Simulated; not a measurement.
A calculation on tetragonal perovskite PbTiO3 returned elastic constant C11 170 GPa, elastic constant C44 32.7 GPa, Voigt–Reuss–Hill shear modulus 38.1 GPa.

For reference: elastic constant C11 237 GPa (measured, room temperature, no zero-point or thermal correction; as tabulated in arXiv:0803.1729); elastic constant C44 69 GPa (measured, room temperature, not corrected to a static lattice; as tabulated in arXiv:0803.1729).

Task: Which level of theory produced these numbers?
A) r²SCAN
B) HSE06
C) PBE
D) PBEsol

Result: C, PBE

The others give: r²SCAN 219 GPa, 51.2 GPa, 44.0 GPa; PBEsol 239 GPa, 54.5 GPa, 41.2 GPa; HSE06 196 GPa, 43.0 GPa, 44.7 GPa.

Unless a cell is named, each level is at its own relaxed cell (HSE06 13.59, PBE 14.10, PBEsol 12.71, r²SCAN 13.25 Å³/atom).

The program's density-functional and Hartree–Fock values are scalar-relativistic unless marked +SOC, with PAW data made under PBE.
